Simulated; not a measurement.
Cost and result by functional for the adsorption energy of OH on monolayer 1H MoS2, one in a 3x3 cell, started at the site 'bridge S-S (span 3.2 Å)', in the program (plane waves, PAW). Single points on the PBE structure, on one kind of machine; costs are rough ratios of the slab run's core time (references not counted) to the cheapest single point. r2SCAN's cost holds its higher cutoff (500 against 420 eV). Differences are taken against r2SCAN for comparison alone: no measured value is at hand, so the table doesn't rank accuracy. The points keep PBE's geometry, so the relaxation of a polaron and the settling of charge on one site are left out.

Host crystal: monolayer 1H MoS2, with a band gap (PBE, scalar-relativistic without spin-orbit coupling).

Slab: 29 atoms; k 2x2x1, smearing 0.01 eV, dipole-corrected; 1 atoms held, the rest relaxed; no symmetry held; spin-polarised, ending with about 1.0 μB a cell; orders that need a larger cell were not tried, no spin-orbit, no U, no dispersion correction. At the end it is bonded to S. In PBE it is, or lies within 0.03 eV of, the lowest of the starts that converged. These notes are the PBE run's. RPBE: The program's check for a lower electronic state was not made. r2SCAN: The program's check for a lower electronic state was not made. Adsorption energies are against H2O(g) − ½ H2(g). A negative adsorption energy means that the adsorbate is more stable on the surface than in its reference.

| functional | relative cost | adsorption energy (eV) | less r2SCAN (eV) |
|---|---|---|---|
| RPBE | 1 | 2.59 | 0.06 |
| r2SCAN | 2 | 2.53 | 0.00 |
| PBE (the relaxed run's value) | – | 2.48 | -0.05 |

The values span 0.11 eV, while the single points' costs differ by a factor of roughly 2. Differences are of unrounded values.

The program is a first-principles code.
